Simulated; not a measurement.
Consider MgSe in the rock salt structure (space group Fm-3m, No. 225).

```
MgSe
1.0
    0.00000     2.73611     2.73611
    2.73611     0.00000     2.73611
    2.73611     2.73611     0.00000
Se Mg
1 1
Direct
  0.00000   0.00000   0.00000
  0.50000   0.50000   0.50000
```

Level of theory: r2SCAN (PAW; 500 eV plane waves; no spin-orbit coupling).

Base values:

| Quantity | Value |
|---|---|
| Smallest direct gap | 3.44 eV |

Perturbation: cell and atoms relaxed at a pressure of 1.5 GPa.

Problem. Estimate the mean deformation potential ΔEg/Δln V of the indirect fundamental gap (Γ to X), and the effect on the smallest direct gap (at Γ).

Solution. The mean deformation potential ΔEg/Δln V of the indirect gap comes out as -1.7 eV; the smallest direct gap increases by 0.16 eV (3.44 eV → 3.60 eV).

Load acts through the strain it causes; cell and atoms are relaxed under it. Stability against distortions was not tested.
